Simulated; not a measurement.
Consider CdGeAs2 in the chalcopyrite structure (space group I-42d, No. 122; a = 5.8735 Å, c = 11.2264 Å). Axes: x, y, z lie along a, b, c of the conventional cell.

Calculations: unnamed code, LDA, PAW, cutoff 420 eV, no spin-orbit coupling.

Modification: every lattice vector is stretched by 0.75 %, atoms relaxed at fixed cell.

Question: Predict the stress tensor and what it implies for the stiffness.

Answer: Stress of the strained cell less that of the base (GPa, compression positive):
```
  -1.42    0.00    0.00
   0.00   -1.42    0.00
   0.00    0.00   -1.36
```

Then B = −ΔP/(ΔV/V₀) with ΔV/V₀ = 0.0227 gives secant stiffness values (nonlinear terms included at this strain): B (at held cell shape, above the free-shape value) ≈ 62 GPa.

Whether these cells are dynamically stable was not tested.
